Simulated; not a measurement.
The parent structure is BaZrO₃ in the cubic perovskite structure (space group Pm-3m, No. 221; a = 4.2272 Å). Axes: x, y, z lie along the cube axes.

All numbers come from PBE, PAW, 420 eV (without spin-orbit coupling).

Modification: uniaxial strain ε_zz = −1.20 %, all other strain components held at zero, atoms relaxed at fixed cell.

Problem. Predict the stress tensor and what it implies for the stiffness.

Solution. Stress of the strained cell less that of the base (GPa, compression positive):
```
   0.98    0.00    0.00
   0.00    0.98    0.00
   0.00    0.00    3.73
```

Then −Δσ_ii/ε with ε = -0.0120 gives relaxed-ion elastic constants: C33 ≈ 310 GPa, C13 ≈ 81 GPa and C23 ≈ 81 GPa.

Whether these cells are dynamically stable was not tested.
